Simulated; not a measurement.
A junction of CaS and LiBr (rock salt type) with the (001) plane, the lattice of BaO, plain interfaces has a valence offset of -1.00 eV and a conduction offset of +1.73 eV (LiBr less CaS; cell of 6/6 layers).

Plane-wave PAW runs of the program at 420 eV without spin–orbit coupling: superlattices relaxed at PBE give the line-up of the potential, and HSE06 the edges of the strained bulks, on coarser meshes and at the points of PBE's edges. Conduction edges are the lowest valleys, and lattices are PBE's, which mostly lie over measured ones. Materials are held in the type named, stable or not.

The pair is picked from cases where an offset moves by 0.05 eV or more; larger jumps than 0.2 eV per 1 % of strain, or 0.6 eV, are left out as doubtful line-ups.

### Question
How do they change on going to the lattice of LiBr, all else kept?

### Answer
The valence offset stays within 0.05 eV, at -1.01 eV, and the conduction offset moves by +0.13 eV to +1.86 eV.
